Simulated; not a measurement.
**SrHfO3: pressure series**

The parent structure is SrHfO$_{3}$ in the cubic perovskite structure (space group Pm-3m, No. 221; a = 4.1063 Å).

Cell and atoms are relaxed at each pressure.

Levels (PAW, earlier PAW set): PBEsol (420 eV, no spin-orbit coupling); HSE06 (420 eV, no SOC); PBEsol+SOC (600 eV, with spin-orbit coupling).

Band gaps by level, all at the geometries relaxed with PBEsol:

```csv
case,PBEsol,HSE06,PBEsol+SOC
base,3.72 eV,5.38 eV,3.64 eV
pressure −2 GPa,3.70 eV,5.36 eV,3.62 eV
pressure −1 GPa,3.71 eV,…,3.63 eV
pressure 0.3 GPa,3.73 eV,5.39 eV,3.64 eV
pressure 0.7 GPa,3.73 eV,5.39 eV,…
pressure 3 GPa,3.75 eV,5.42 eV,3.67 eV
pressure 7.5 GPa,3.79 eV,…,3.69 eV
pressure 10 GPa,3.81 eV,…,3.67 eV
```

**Question.** Some entries are withheld; estimate them.

**Answer.** 
- pressure −1 GPa, HSE06: 5.37 eV
- pressure 0.7 GPa, PBEsol+SOC: 3.65 eV
- pressure 7.5 GPa, HSE06: 5.46 eV
- pressure 10 GPa, HSE06: 5.49 eV

Single points use the geometry relaxed with PBEsol. HSE06 gaps are upper bounds (no full band path). The spin-orbit shifts are approximate. Spin-orbit coupling, missing from the scalar runs, can matter with Hf. Load acts through the strain it causes; cell and atoms are relaxed under it. Whether these cells are dynamically stable was not tested. No other phases were tried under pressure. Many cubic perovskites are stable only at high temperature; tilts and polar distortions were not tested.
